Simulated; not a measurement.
A periodic cell of GaAs (zinc blende) whose third vector is tilted, so that it holds one planar fault; atoms relaxed along the normal.

```yaml
crystal:
  lattice:
    - [5.74533, 0.00000, 0.00000]
    - [0.00000, 4.06256, 0.00000]
    - [0.00000, 0.67709, 16.25024]
  atoms:
    - { symbol: Ga, position: [0.00000, 0.84356, 0.93864] }
    - { symbol: As, position: [0.25000, 0.98998, 0.06010] }
    - { symbol: Ga, position: [0.50000, 0.48977, 0.06136] }
    - { symbol: As, position: [0.75000, 0.34335, 0.93990] }
    - { symbol: Ga, position: [0.00000, 0.96898, 0.18614] }
    - { symbol: As, position: [0.25000, 0.94804, 0.31177] }
    - { symbol: Ga, position: [0.50000, 0.44797, 0.31219] }
    - { symbol: As, position: [0.75000, 0.46887, 0.18677] }
    - { symbol: Ga, position: [0.00000, 0.92714, 0.43715] }
    - { symbol: As, position: [0.25000, 0.90624, 0.56256] }
    - { symbol: Ga, position: [0.50000, 0.40619, 0.56285] }
    - { symbol: As, position: [0.75000, 0.42709, 0.43744] }
    - { symbol: Ga, position: [0.00000, 0.88537, 0.68781] }
    - { symbol: As, position: [0.25000, 0.86446, 0.81323] }
    - { symbol: Ga, position: [0.50000, 0.36436, 0.81386] }
    - { symbol: As, position: [0.75000, 0.38530, 0.68823] }
```

k-points: Γ-centred 5×7×2 mesh; occupations: Fermi-Dirac, 0.050 eV; spin polarisation not allowed. Scalar-relativistic, no spin-orbit coupling.

Question: By how much is the crystal slipped, and what fault energy does PBE give against the unslipped cell?

Answer: On the {110} plane the upper crystal moved by 2/12 of 1/2<110>, a shift of (0.00, 0.68) Å; the fault energy is 218 mJ/m² at the held height of the stack.
